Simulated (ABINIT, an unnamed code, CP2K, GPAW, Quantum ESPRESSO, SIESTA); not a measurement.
**Code comparison for ZrCl3 (P6_3/mcm, 8 atoms in the cell)**

Self-consistent single point, at a second geometry (lattice scaled by 0.98). First geometry:

```
ZrCl3
1.0
    6.53576     0.00000     0.00000
   -3.26788     5.66013     0.00000
    0.00000     0.00000     6.04864
Zr Cl
2 6
Direct
  0.00000   0.00000   0.50000
  0.00000   0.00000   0.00000
  0.68589   0.00000   0.75000
  0.31411   0.00000   0.25000
  0.68589   0.68589   0.25000
  0.31411   0.31411   0.75000
  0.00000   0.68589   0.75000
  0.00000   0.31411   0.25000
```

Shared settings, as the unnamed code writes them: kpoints.mp_grid.grid = 5 5 5; scf.occupations.method = gaussian; scf.occupations.width = 0.1 eV. Potentials and cutoffs stand in the table.

```csv
code,model,ΔF from the first geometry (meV/atom),pressure (GPa),largest force (eV/Å),gap on the mesh (eV),cutoff
unnamed code,"LDA (PW92), PAW files made with PBE",-15.0,0.38,0.215,0.441,default
SIESTA,"LDA PW92, numerical atomic orbitals TZP, PseudoDojo LDA standard norm-conserving potentials (rewritten from UPF to PSML)",-36.1,-1.60,0.302,0.512,grid 350 Ry
Quantum ESPRESSO,"LDA (PW92), PseudoDojo standard norm-conserving (LDA) pseudopotentials",-14.8,0.42,0.223,0.430,70 Ry
CP2K,"LDA (Pade form), GPW, DZVP-MOLOPT-SR-GTH basis, GTH-PADE potentials (GTH_POTENTIALS)",-19.6,-0.07,0.208,0.503,grid 500 Ry
GPAW,"LDA (Perdew-Wang 92), GPAW PAW datasets LDA (gpaw-data 1.0.1)",-18.3,-0.22,0.146,–,550 eV
ABINIT,"LDA (PW92), norm-conserving pseudopotentials (PseudoDojo nc-sr-04 LDA standard)",-14.8,0.42,0.223,0.430,70 Ry
```

A dash marks a value that a program does not give, or that is left out as unsure.

No gap is tabulated for GPAW: it is not read from that output, or partly filled or unconverged empty levels leave it unsure.

Gaps are read on the mesh, and here they are artefacts of it. The runs are without spin polarisation, and each Zr brings one d electron. The 6_3 screw axis makes bands stick together in pairs on the plane kz = 1/2, so the two d electrons of the cell can't fill a separate band, and the cell in this symmetry is a metal. The 5 5 5 mesh has no points on that plane and so shows a false gap.

The spread over the programs that give each value: ΔF from the first geometry within 21.3 meV/atom; pressure within 2.02 GPa; largest force within 0.156 eV/Å; gap on the mesh within 0.082 eV.

SIESTA and CP2K use small atom-centred bases, whose incompleteness enters pressures, forces and empty levels differently from a plane-wave cutoff. The unnamed code's pressure is given at a fixed set of plane waves, as the other plane-wave codes print theirs. In the pressure, SIESTA (by 2.01) lies more than 1 GPa from the median of the plane-wave programs. In the force vectors, SIESTA (by 0.083) lies more than 0.08 eV/Å from the median of the plane-wave programs.

The starting cell comes from a database of computed structures (which also holds hypothetical and non-ambient phases and stackings), without a prior relaxation at this level. For this run, on top of that: lattice scaled by 0.98.

Keys are those of the unnamed code.
